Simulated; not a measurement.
Band offset of AlN/ZnO (10-10) on GaN by the potential line-up, from a (10-10) superlattice of 4 layers of AlN and 4 of ZnO (both in the wurtzite type), in-plane lattice that of GaN; the cell holds Al8N8Zn8O8. Offsets are the edge of ZnO less that of AlN.

Values marked by level come from PBE (plane waves to 420 eV, PAW); r2SCAN (plane waves to 500 eV, PAW); HSE06 (plane waves to 420 eV, PAW); HSE06 with spin-orbit coupling (plane waves to 420 eV, PAW). Geometries and values that name no level are of the first. Values not marked SOC have no spin–orbit coupling; PBE gaps are too small against experiment. Its k-point mesh 7×5×1, Fermi–Dirac width 0.01 eV. HSE06 ran on meshes of its own (5×3×1, 6×4×4, 5×3×3); its edges and gaps are taken over the mesh and over extra points off it, mostly where PBE has its edges.

The bulk edges are those of AlN and ZnO strained to the same in-plane lattice of GaN and relaxed along the normal, so their gaps aren't those of the unstrained crystals.

| quantity (eV) | AlN | ZnO |
|---|---|---|
| valence edge over the bulk's mean potential (HSE06) | 2.400 | 1.981 |
| conduction edge over the same (HSE06) | 7.171 | 4.402 |

In the superlattice the mean electrostatic potential energy in ZnO lies -0.071 eV against that in AlN (PBE).

Work out the offsets.

Valence: 1.981 − (2.400) + (-0.071) = -0.49 eV. Conduction: 4.402 − (7.171) + (-0.071) = -2.84 eV.
